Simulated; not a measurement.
## Nb, response to strain

Take Nb in the bcc (W type) structure (space group Im-3m, No. 229; relaxed with 0.1 eV smearing) as the base.

```yaml
crystal:
  lattice:
    - [-1.65574, 1.65574, 1.65574]
    - [1.65574, -1.65574, 1.65574]
    - [1.65574, 1.65574, -1.65574]
  atoms:
    - { symbol: Nb, position: [0.00000, 0.00000, 0.00000] }
```

Cartesian axes are those of the cell as printed.

Strains are applied to the cell and any free atomic positions relax.

Calculations: DFT with PBE, PAW potentials and a 420 eV plane-wave cutoff, spin-orbit coupling left out.

Notes on the quantities. energy relative to the base: free energy F.

```json
[
 {"uniaxial strain ε_zz (%)": "-3", "energy relative to the base (meV/atom)": "12.9"},
 {"uniaxial strain ε_zz (%)": "-2.5", "energy relative to the base (meV/atom)": "8.9"},
 {"uniaxial strain ε_zz (%)": "-2", "energy relative to the base (meV/atom)": "5.7"},
 {"uniaxial strain ε_zz (%)": "-1.5", "energy relative to the base (meV/atom)": "3.2"},
 {"uniaxial strain ε_zz (%)": "-1", "energy relative to the base (meV/atom)": "1.4"},
 {"uniaxial strain ε_zz (%)": "-0.5", "energy relative to the base (meV/atom)": "?"},
 {"uniaxial strain ε_zz (%)": "0", "energy relative to the base (meV/atom)": "0.0"}
]
```

Question: Fit ΔE = Aε² + Bε³ (ε in %) to the rows shown and predict the withheld row.

Answer: Least squares on the printed values gives A = 1.40 and B = -0.010 meV/atom (largest residual 0.0 meV/atom); this predicts 0.4 meV/atom, and the run gives 0.3 meV/atom, in agreement.

Stability against distortions was not tested. The final runs are not spin-polarised.
